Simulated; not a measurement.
## Response to strain in Na2S

Start from Na2S in the anti-fluorite structure (space group Fm-3m, No. 225; a = 6.568 Å). Axes: x, y, z lie along the cube axes.

Strains are applied to the cell and any free atomic positions relax; under biaxial strain the out-of-plane vector relaxes too.

Computed with PBE, scalar-relativistic without spin-orbit coupling.

Notes on the quantities. pressure: mean of the normal stresses, compression positive; energy relative to the base: free energy F.

```tsv
change	band gap	pressure	energy relative to the base	volume per atom
base	2.45 eV	0.00 GPa	0 meV/atom	23.61 Å³
biaxial strain −2.00 %, plane normal [001], relaxed out of plane	2.52 eV	0.85 GPa	+3.7 meV/atom	…
biaxial strain −1.50 %, plane normal [001], relaxed out of plane	2.50 eV	0.63 GPa	+2.0 meV/atom	23.11 Å³
biaxial strain −0.50 %, plane normal [001], relaxed out of plane	2.47 eV	0.21 GPa	+0.2 meV/atom	23.44 Å³
biaxial strain +0.50 %, plane normal [001], relaxed out of plane	2.41 eV	-0.20 GPa	+0.2 meV/atom	23.78 Å³
biaxial strain +1.00 %, plane normal [001], relaxed out of plane	2.38 eV	-0.40 GPa	+0.9 meV/atom	23.96 Å³
biaxial strain +1.50 %, plane normal [001], relaxed out of plane	2.35 eV	-0.58 GPa	+2.0 meV/atom	24.12 Å³
biaxial strain +2.00 %, plane normal [001], relaxed out of plane	2.32 eV	…	+3.5 meV/atom	24.30 Å³
biaxial strain +2.50 %, plane normal [001], relaxed out of plane	2.29 eV	-0.94 GPa	+5.4 meV/atom	24.47 Å³
biaxial strain +3.00 %, plane normal [001], relaxed out of plane	2.25 eV	-1.12 GPa	+7.7 meV/atom	24.65 Å³
```

Task: What belongs in the blanks?

Result: 
- biaxial strain −2.00 %, plane normal [001], relaxed out of plane, volume per atom: 22.95 Å³
- biaxial strain +2.00 %, plane normal [001], relaxed out of plane, pressure: -0.76 GPa

Stability against distortions was not tested.
